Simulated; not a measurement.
Start of a relaxation of Ru(S,Se)2 alloy cell RuSSe (pyrite start), prepared with a machine-learned potential:

```xyz
24
Lattice="5.8550 -0.0152 5.8539 -0.0014 5.8402 5.8400 -5.8210 0.0214 5.8199" Properties=species:S:1:pos:R:3 pbc="T T T"
Ru    -0.0772     2.8853     2.9682
Ru     0.0928     2.9580     8.7087
Ru    -2.8933     2.9658     5.7831
Ru     2.9089     2.8775     5.8938
Ru     2.8936    -0.0740     2.9324
Ru    -2.8767     0.0771     2.9045
Ru     0.0393    -0.0129     0.0609
Ru    -0.0223     0.0160     5.7760
S      2.2598     0.6694     5.1556
S     -3.5789     0.6991     5.1460
S      3.6109     5.1586    12.3752
S     -2.2265     5.1656    12.3508
Se     0.7407     5.1536    13.8805
S      0.6917     5.1715     8.0858
Se    -0.6911     0.6959     9.4702
S     -0.6761     0.6718     3.5912
Se    -0.7048     2.2187     6.5312
Se    -0.6833     2.2083    12.3865
Se     0.7204     3.6246     5.1457
Se     0.7329     3.6412    10.9643
Se    -2.1961     3.6504     9.4583
S      3.5976     3.5909     9.4325
Se    -3.6092     2.2143     8.0386
S      2.2730     2.2372     8.0983
```

Level of theory: r2SCAN (plane waves to 500 eV, PAW). No spin–orbit coupling; the runs are not spin-polarised. Its k-point mesh 4×4×4, Fermi–Dirac width 0.01 eV.

Held fixed: nothing of the cell; free forces relaxed under 0.03 eV/Å.

### Question
What does it relax into, and how much energy is released?

### Answer
The energy falls by 0.192 eV, and the end has space group P-1.

```xyz
24
Lattice="5.8472 -0.0338 5.8466 -0.0025 5.8146 5.8153 -5.7753 0.0432 5.7746" Properties=species:S:1:pos:R:3 pbc="T T T"
Ru    -0.0538     2.8682     2.9256
Ru     0.0873     2.9511     8.7003
Ru    -2.8821     2.9340     5.7498
Ru     2.9155     2.8853     5.8761
Ru     2.8844    -0.0709     2.9173
Ru    -2.8485     0.0756     2.8933
Ru     0.0070    -0.0078     0.0482
Ru     0.0289     0.0125     5.7624
S      2.2692     0.6451     5.1724
S     -3.5219     0.6955     5.1310
S      3.6114     5.1403    12.3000
S     -2.2200     5.1670    12.2695
Se     0.7405     5.1314    13.8297
S      0.6774     5.1448     8.0544
Se    -0.6351     0.6973     9.4174
S     -0.6439     0.6745     3.5715
Se    -0.6700     2.2238     6.4948
Se    -0.6497     2.2183    12.3306
Se     0.7034     3.5955     5.1311
Se     0.7551     3.6104    10.9165
Se    -2.1628     3.6369     9.3945
S      3.5945     3.5328     9.3865
Se    -3.5791     2.2255     8.0060
S      2.2861     2.2527     8.0860
```
